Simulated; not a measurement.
The structure below was relaxed with Kohn–Sham DFT with the r2SCAN functional, run with PAW and 500 eV plane waves, no spin-orbit coupling.

```
CELL_PARAMETERS angstrom
      0.00000     2.70331     2.70331
      2.70331     0.00000     2.70331
      2.70331     2.70331     0.00000
ATOMIC_POSITIONS crystal
  Ni 0.00000 0.00000 0.00000
  Cu 0.25000 0.25000 0.25000
  Cu 0.75000 0.75000 0.75000
```

### Question
Find the space group and the Wyckoff positions.

### Answer
Space group Fm-3m (No. 225); a = 5.4066 Å, b = 5.4066 Å, c = 5.4066 Å, α = 90.00°, β = 90.00°, γ = 90.00°

```json
[
 {"atom": "Ni", "site": "4a", "symmetry": "m-3m", "x": "0.0000", "y": "0.0000", "z": "0.0000"},
 {"atom": "Cu", "site": "8c", "symmetry": "-43m", "x": "0.2500", "y": "0.2500", "z": "0.2500"}
]
```

### Question
Describe the coordination.

### Answer
The crystal has 12 atoms in its conventional cell. Lattice parameters: a = b = c = 5.4066 Å, α = β = γ = 90.00°. Ni has 8 Cu at 2.341 Å (cubic). Cu is surrounded by 4 Ni at 2.341 Å and 6 Cu at 2.703 Å. (Neighbours: up to the widest gap in distance over summed covalent radii, below 1.35, at either atom.)

No phonon test of stability was made. Seeded moments were not kept for Si → Cu. The final runs are not spin-polarised. The cell was made from NiSi2 by this change: Si → Cu; the result is a hypothetical phase, not in the database extracts checked.
